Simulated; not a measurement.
## Energy of corundum Ga2O3 (metastable phase) less that of Ga2O3 (space group No. 12), by level of theory

No measured value is used here.

| level (code) | value (meV/atom) |
|---|---|
| LDA | 1 |
| PBE | 30 |
| PBEsol | 7 |
| PBE-D3(BJ) | 14 |
| PBE-D4 | 10 |
| r²SCAN | 18 |
| HSE06 | 28 |
| PBE0 | 28 |

Values are at the level's own relaxed cell; HSE06 at the r²SCAN cell; PBE0 at the r²SCAN cell. The program's density-functional and Hartree–Fock values are scalar-relativistic unless marked +SOC, with PAW data made under PBE.

The program is a quantum-chemistry and plane-wave code.
